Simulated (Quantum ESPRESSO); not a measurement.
Quantum ESPRESSO is run on AlNi₃ (Pm-3m, 4 atoms in the cell), and the run fails. The aim is a zone-centre phonon calculation with DFT, revPBE, plane waves, PSlibrary PAW (PBE) pseudopotentials.

The self-consistent step had converged with these keywords: prefix = scf; ecutwfc = 50 Ry; ecutrho = 300 Ry; occupations = smearing; smearing = gauss; degauss = 0.0073499 Ry; nspin = 2; input_dft = revpbe; potentials = {Al: Al.pbe-n-kjpaw_psl.1.0.0.UPF, Ni: Ni.pbe-n-kjpaw_psl.1.0.0.UPF}; K_POINTS = automatic 10 10 10 0 0 0. The next shown step is ph.x.

The input file:

```fortran
phonons at the zone centre
&INPUTPH
  prefix = 'scf'
  outdir = './out'
  tr2_ph = 1.0d-14
  fildyn = 'dyn.G'
  epsil = .true.
/
0.0 0.0 0.0
```

Log, with long lists cut:

```
     Reading xml data from directory:

     ./out/scf.save/
     file Al.pbe-n-kjpaw_psl.1.0.0.UPF: wavefunction(s)  3S 3P renormalized
     file Ni.pbe-n-kjpaw_psl.1.0.0.UPF: wavefunction(s)  4S 3D renormalized

     G-vector sticks info
     --------------------
     sticks:   dense  smooth     PW     G-vecs:    dense   smooth      PW
     Sum        1005     673    213                23871    13133    2301

     Reading collected, re-writing distributed wavefunctions in ./out/

 %%%%%%%%%%%%%%%%%%%%%%%%%%%%%%%%%%%%%%%%%%%%%%%%%%%%%%%%%%%%%%%%%%%%%%%%%%%%%%
     Error in routine phq_readin (1):
     no elec. field with metals
 %%%%%%%%%%%%%%%%%%%%%%%%%%%%%%%%%%%%%%%%%%%%%%%%%%%%%%%%%%%%%%%%%%%%%%%%%%%%%%

     stopping ...
```

From the messages shown, name the fault and mend the input.

The fault is the dielectric response asked with smeared occupations. The response to a homogeneous field is defined for insulators with fixed occupations. To fix it, drop the request, or use fixed occupations in an insulator. The program stopped in the step ph.x before computing anything there.

On the sound input: the starting cell comes from a database of computed structures (which also holds hypothetical and non-ambient phases and stackings), without a prior relaxation at this level. Its lattice was rescaled by a random factor within 2.5 % of one. The moments shrank from their start to about 0.26 μB per Ni, as fits a weak itinerant ferromagnet. With a pressure of about 30 GPa the cell is away from its equilibrium volume at this level.
